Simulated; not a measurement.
Input and output of a self-consistent single point for K3VSe4 (Fmm2, 8 atoms in the cell) (unnamed code).

Method of the run: LDA (PW92), default PAW files made with PBE (plane waves; the unnamed code).

The change in words: lattice scaled by 0.98; basis.ecutrho_ratio: default → 3. Reference geometry:
```yaml
crystal:
  lattice:
    - [-3.52137, 3.52137, 6.52099]
    - [3.52137, -3.52137, 6.52099]
    - [3.52137, 3.52137, -6.52099]
  atoms:
    - { symbol: K, position: [0.50383, 0.50383, 0.00000] }
    - { symbol: K, position: [0.75000, 0.25000, 0.50000] }
    - { symbol: K, position: [0.25000, 0.75000, 0.50000] }
    - { symbol: V, position: [0.00000, 0.00000, 0.00000] }
    - { symbol: Se, position: [0.28921, 0.90979, 0.00000] }
    - { symbol: Se, position: [0.09021, 0.09021, 0.37942] }
    - { symbol: Se, position: [0.90979, 0.28921, 0.00000] }
    - { symbol: Se, position: [0.71079, 0.71079, 0.62058] }
```

Reference input (self-consistent single point, DFT, LDA (PW92), plane waves, default PAW files made with PBE): basis.ecutwfc = 420 eV; kpoints.mp_grid.grid = 2 2 2; hamiltonian.xc = lda; hamiltonian.pseudopotentials = {kind: paw} (the program's default PAW files); scf.occupations.method = fermi_dirac; scf.occupations.width = 0.05 eV. This run's input differs from it in these lines:

Unnamed-code input:
```diff
@@ -3,16 +3,17 @@
   lattice:
-    - [-3.52137400, 3.52137400, 6.52099300]
-    - [3.52137400, -3.52137400, 6.52099300]
-    - [3.52137400, 3.52137400, -6.52099300]
+    - [-3.45094700, 3.45094700, 6.39057300]
+    - [3.45094700, -3.45094700, 6.39057300]
+    - [3.45094700, 3.45094700, -6.39057300]
   atoms:
-    - { symbol: K, position_ang: [0.00000000, -0.00000000, 6.57099597] }
-    - { symbol: K, position_ang: [0.00000000, 3.52137400, 3.26049650] }
-    - { symbol: K, position_ang: [3.52137400, 0.00000000, 3.26049650] }
+    - { symbol: K, position_ang: [-0.00000000, 0.00000000, 6.43957591] }
+    - { symbol: K, position_ang: [-0.00000000, 3.45094700, 3.19528650] }
+    - { symbol: K, position_ang: [3.45094700, 0.00000000, 3.19528650] }
     - { symbol: V, position_ang: [0.00000000, 0.00000000, 0.00000000] }
-    - { symbol: Se, position_ang: [2.18529428, -2.18529428, 7.81867061] }
-    - { symbol: Se, position_ang: [1.33607972, 1.33607972, -1.29767761] }
-    - { symbol: Se, position_ang: [-2.18529428, 2.18529428, 7.81867061] }
-    - { symbol: Se, position_ang: [2.18529428, 2.18529428, 5.22331539] }
+    - { symbol: Se, position_ang: [2.14158869, -2.14158869, 7.66229703] }
+    - { symbol: Se, position_ang: [1.30935831, 1.30935831, -1.27172403] }
+    - { symbol: Se, position_ang: [-2.14158869, 2.14158869, 7.66229703] }
+    - { symbol: Se, position_ang: [2.14158869, 2.14158869, 5.11884897] }
 basis:
   ecutwfc: 420.0
+  ecutrho_ratio: 3
 kpoints:
```

The program printed (abridged):

```
SCF iter   1: F=—  HF=-28889.313196 eV  |F-HF|=—  |Δ(HF+E_count)|=         —  Δρ=5.17e-3  dr2=1.28e-1  ethr=1.77e-3  ⟨swp⟩=7.6  Hψ=1195  notcnv=0  defer=3
all-band conjugate gradients solve this SCF's bands
preconditioner: auto → Resta (q_TF=auto, 2.281 Å⁻¹)
SCF iter   2: F=—  HF=-28889.348914 eV  |F-HF|=—  |Δ(HF+E_count)|=   3.57e-2  Δρ=1.13e-2  dr2=6.23e-1  ethr=1.23e-4  ⟨swp⟩=3.0  Hψ=585  notcnv=0  defer=20
   [... lines left out ...]
SCF iter   6: F=—  HF=-28889.298824 eV  |F-HF|=—  |Δ(HF+E_count)|=   2.50e-4  Δρ=2.97e-5  dr2=5.27e-6  ethr=6.93e-8  ⟨swp⟩=3.0  Hψ=587  notcnv=0  defer=20
SCF iter   7: F=—  HF=-28889.298827 eV  |F-HF|=—  |Δ(HF+E_count)|=   2.35e-6  Δρ=1.49e-5  dr2=1.33e-6  ethr=5.07e-9  ⟨swp⟩=2.0  Hψ=550  notcnv=0  defer=20
SCF iter   8: F=—  HF=-28889.298827 eV  |F-HF|=—  |Δ(HF+E_count)|=   3.79e-7  Δρ=5.49e-6  dr2=1.61e-7  ethr=1.28e-9  ⟨swp⟩=2.0  Hψ=540  notcnv=0  defer=20
SCF iter   9: F=-28889.298827 eV  HF=-28889.298827 eV  |F-HF|=1.20e-8  |Δ(HF+E_count)|=   6.43e-8  Δρ=1.80e-6  dr2=1.32e-8  ethr=9.62e-11  ⟨swp⟩=10.2  Hψ=1297  notcnv=0
SCF 1 converged in 9 iterations: F = -28889.298827 eV  dr2 = 1.32e-8
Free energy (F): -28889.298827 eV
Internal energy: -28889.298826 eV  (E = F + TS)
E sigma→0 (E₀):  -28889.298827 eV
Entropy (-TS):   -0.000001 eV (-0.000 meV/atom)
Fermi energy:    3.283992 eV
--- Forces (eV/Å), atoms counted from 1 ---
  atom   1  K      0.00000000     0.00000000    -0.03807206
  atom   2  K     -0.00000000    -0.00000000     0.00920041
  atom   3  K      0.00000000    -0.00000000     0.00920041
  atom   4  V      0.00000000     0.00000000    -0.01348008
  atom   5  Se    -0.14380555     0.14380555     0.13561860
  atom   6  Se     0.14906327     0.14906327    -0.11902776
  atom   7  Se     0.14380555    -0.14380555     0.13561860
  atom   8  Se    -0.14906327    -0.14906327    -0.11902776
--- Stress (GPa, compression-positive) ---
   [... lines left out ...]
       -0.000000      -0.000000      -0.358954
  P = ⅓ Tr σ = -0.4221 GPa (-4.221 kbar)
  The stress holds the Pulay correction, which leaves out the density cutoff's part. Without it, at fixed plane waves, as pw.x and ABINIT print it …
settings of this run that can trade accuracy for cost: basis.ecutrho_ratio < 4. Do not mix this run's numbers with those of runs without the same settings …
```

The run converged in 9 iterations. Against the reference run the free energy drops by 18.2 meV/atom, the pressure goes from -1.94 to -0.42 GPa, the largest force goes from 0.363 to 0.244 eV/Å and the gap on the mesh goes from 1.317 to 1.380 eV. The full log also holds: “WARN basis.ecutrho_ratio = 3 (ecutrho = 1260 eV) is below the records' recommended cutoff”.

The starting cell comes from a database of computed structures (which also holds hypothetical and non-ambient phases and stackings), without a prior relaxation at this level. Its lattice was rescaled by up to half a per cent. One atom was moved a little off its site on purpose. For this run, on top of that: lattice scaled by 0.98. The unnamed code's pressure includes its estimate of the finite-basis (Pulay) stress. The cutoff lies below the one recommended for these files.
